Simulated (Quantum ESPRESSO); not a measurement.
**Relaxation of cell and atoms of CdIn₂S₄ (Fd-3m, 14 atoms in the cell) at several settings**

```
Cd(InS2)2
1.0
    0.00000     5.34451     5.34451
    5.34451     0.00000     5.34451
    5.34451     5.34451     0.00000
Cd In S
2 4 8
Direct
  0.00000   0.00000   0.00000
  0.25000   0.25000   0.25000
  0.62500   0.62500   0.12500
  0.62500   0.12500   0.62500
  0.62500   0.62500   0.62500
  0.12500   0.62500   0.62500
  0.38462   0.38462   0.84614
  0.86538   0.40386   0.86538
  0.38462   0.38462   0.38462
  0.40386   0.86538   0.86538
  0.38462   0.84614   0.38462
  0.86538   0.86538   0.40386
  0.84614   0.38462   0.38462
  0.86538   0.86538   0.86538
```

Base: PBEsol, GBRV 1.5 ultrasoft (PBESOL) pseudopotentials (Quantum ESPRESSO 7.5). Its settings: ecutwfc = 40 Ry; ecutrho = 200 Ry; occupations = smearing; smearing = gaussian; degauss = 0.000734986 Ry; potentials = {Cd: cd_pbesol_v1.uspp.F.UPF, In: in_pbesol_v1.4.uspp.F.UPF, S: s_pbesol_v1.4.uspp.F.UPF}; K_POINTS = automatic 3 3 3 0 0 0; conv_thr = 1e-10 Ry. Starting volume 21.81 Å³ per atom.

Each line gives the change from the base single point and the result:

- calculation: scf → vc-relax; tprnfor: true → default; tstress: true → default; ecutwfc: 40 Ry → 24 Ry; ecutrho: 200 Ry → 120 Ry: pressure -23.23 GPa; largest force (vector length) 0.004 eV/Å; final cell a = 7.2367 Å, b = 7.2367 Å, c = 7.2367 Å, α = 60.00°, β = 60.00°, γ = 60.00°; final volume per atom 19.14 Å³; relaxation steps 5; free energy against the base single point 926.9 meV/atom. This cell isn't a true equilibrium: 24 Ry is far too low here, and the relaxation kept the plane waves of the starting cell, which shrank it falsely. The pressure and energy are from a fresh basis at the final cell, and most of the energy difference comes from the lower cutoff.
- calculation: scf → vc-relax; tprnfor: true → default; tstress: true → default; press: default → 100 kbar: pressure 10.02 GPa; final cell a = b = c = 7.3937 Å, α = β = γ = 60.00°; final volume per atom 20.41 Å³; relaxation steps 5; free energy against the base single point 59.2 meV/atom.
- calculation: scf → vc-relax; tprnfor: true → default; tstress: true → default; vdw_corr: default → grimme-d3; dftd3_version: default → 4; dftd3_threebody: default → false [DFT, PBEsol-D3(BJ), plane waves, GBRV 1.5 ultrasoft (PBESOL) pseudopotentials]: pressure -0.04 GPa; largest force (vector length) 0.008 eV/Å; final cell a = b = c = 7.5891 Å, α = β = γ = 60.00°; final volume per atom 22.08 Å³; relaxation steps 3.

The starting cell comes from a database of computed structures (which also holds hypothetical and non-ambient phases and stackings), without a prior relaxation at this level. Its lattice was rescaled by a random factor within 2.5 % of one.
